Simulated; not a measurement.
# Pt on the (111) surface of silicon (2x1 π-bonded chains, buckling started the other way; a constructed slab, bottom: 2 H on 2 bottom sites), one in a cell of 52 Å², started at the site 'hollow Si-Si-Si-Si over Si at depth 7.5 Å'

The numbers are results of PBE (plane waves to 420 eV, PAW), not measurements.

Set-up: 37 atoms, 12.2 Å thick at the start with caps and adatoms under the adsorbate (thin: gaps and levels are the slab's own); mesh 3x3x1; 0.01 eV smearing; dipole correction on; 20 atoms held, the rest relaxed; held to the start's symmetry, so lower structures may exist; spin-polarised, no spin-orbit, no U, no dispersion correction. The starting moment vanished. At the end it is bonded to 6 Si. In PBE it is, or lies within 0.03 eV of, the lowest of the starts that converged.

- energy of the end state, in which the adsorbate rearranged the host, against an atom of fcc Pt: -0.23 eV
- change of the step from the bottom to the top vacuum level, against the clean slab: 0.24 eV
- energy released by relaxation: 2.65 eV
- height of the binding atom over the mean of the host atoms within 0.3 Å of the top one: -48.1 pm
- magnetic moment of the cell: 0.00 μB
- largest move of a host atom: 1.09 Å
- caution: the clean host was not checked against rearrangement in a larger or rattled cell
- caution: the host itself rearranges in this cell, so the energy holds part of a reconstruction
- note: in the relaxation the adsorbate left its starting site by 1.5 Å
- cost: around 80 core-minutes (rough)

A negative adsorption energy means that the adsorbate is more stable on the surface than in its reference.
